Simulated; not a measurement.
The parent structure is PtSe2 in the CdI2 type structure (space group P-3m1, No. 164; a = 3.7722 Å, c = 4.8212 Å; layered; relaxed with 0.1 eV smearing).

Level of theory: PBE-D3(BJ), PAW, cutoff 420 eV, spin-orbit coupling left out.

Base values:

The pressure comes out as 0.0 GPa and the band gap comes out as zero.

Modification: an isotropic linear strain of −3.00 %; the atoms relax in the strained cell.

Problem. What happens to the energy relative to the base?

Solution. The energy increases by 47 meV/atom.

Problem. What does the calculation give for the pressure after the change?

Solution. The pressure (mean of the normal stresses, compression positive) goes from zero to 9.5 GPa.

Problem. Estimate the effect on the largest internal atomic displacement.

Solution. The largest internal atomic displacement is 0.071 Å.

Problem. What does the calculation give for the band gap after the change?

Solution. The band gap is still zero.

Stability against distortions was not tested. All final runs are without spin polarisation. Bulk PtSe2 is a semimetal, so the zero gap of the parent structure is a property of the material.
